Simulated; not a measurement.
A geometry from early in the relaxation of Ni on the (000-1) surface of 4H silicon carbide (H on every top atom; a constructed slab, bottom: 1 H on 1 bottom sites), one in a cell of 33 Å², started at the site 'hollow H-H-H over Si at depth 4.2 Å'.

```
CELL_PARAMETERS angstrom
      6.18818     0.00000     0.00000
     -3.09409     5.35912     0.00000
      0.00000     0.00000    30.00000
ATOMIC_POSITIONS crystal
  Si 0.33333 0.16667 0.36876
  Si 0.33333 0.66667 0.36876
  Si 0.83333 0.16667 0.36876
  Si 0.83333 0.66667 0.36876
  C  0.00000 0.00000 0.38989
  C  0.00000 0.50000 0.38989
  C  0.50000 0.00000 0.38989
  C  0.50000 0.50000 0.38989
  Si 0.00000 0.00000 0.45303
  Si 0.00000 0.50000 0.45303
  Si 0.50000 0.00000 0.45303
  Si 0.50000 0.50000 0.45303
  C  0.16667 0.33333 0.47405
  C  0.16667 0.83333 0.47405
  C  0.66667 0.33333 0.47405
  C  0.66667 0.83333 0.47405
  Si 0.16667 0.33333 0.53743
  Si 0.16667 0.83333 0.53743
  Si 0.66667 0.33333 0.53743
  Si 0.66667 0.83333 0.53743
  C  0.00000 0.00000 0.55871
  C  0.00000 0.50000 0.55871
  C  0.50000 0.00000 0.55871
  C  0.50000 0.50000 0.55871
  Si 0.00000 0.00000 0.62187
  Si 0.00000 0.50000 0.62187
  Si 0.50000 0.00000 0.62187
  Si 0.50000 0.50000 0.62187
  C  0.33333 0.16667 0.64175
  C  0.33333 0.66667 0.64175
  C  0.83333 0.16667 0.64175
  C  0.83333 0.66667 0.64175
  H  0.33333 0.16667 0.31875
  H  0.33333 0.66667 0.31875
  H  0.83333 0.16667 0.31875
  H  0.83333 0.66667 0.31875
  H  0.33333 0.16667 0.67861
  H  0.33333 0.66667 0.67861
  H  0.83333 0.16667 0.67861
  H  0.83333 0.66667 0.67861
  Ni 0.16667 0.33333 0.70461
```

Slab: 41 atoms, 10.8 Å thick at the start with caps and adatoms under the adsorbate (thin: gaps and levels are the slab's own); k 4x4x1, smearing 0.01 eV, dipole-corrected; one frame; held to the start's symmetry, so lower structures may exist; spin-polarised, no spin-orbit, no U, no dispersion correction.

Question: Which of the free atoms feel forces over three tenths of the largest in PBE, and what are they? Held atoms (counted from 1): 1, 2, 3, 4, 5, 6, 7, 8, 9, 10, 11, 12, 13, 14, 15, 16, 33, 34, 35, 36.

Answer: 

| atom | Fx (eV/Å) | Fy | Fz |
|---|---|---|---|
| H37 | 0.13 | -0.07 | 0.91 |
| H38 | 0.00 | 0.15 | 0.91 |
| H39 | -0.13 | -0.07 | 0.91 |
| C29 | -0.25 | 0.14 | -0.73 |
| C30 | 0.00 | -0.29 | -0.73 |
| C31 | 0.25 | 0.14 | -0.73 |
| Ni41 | 0.00 | 0.00 | -0.49 |
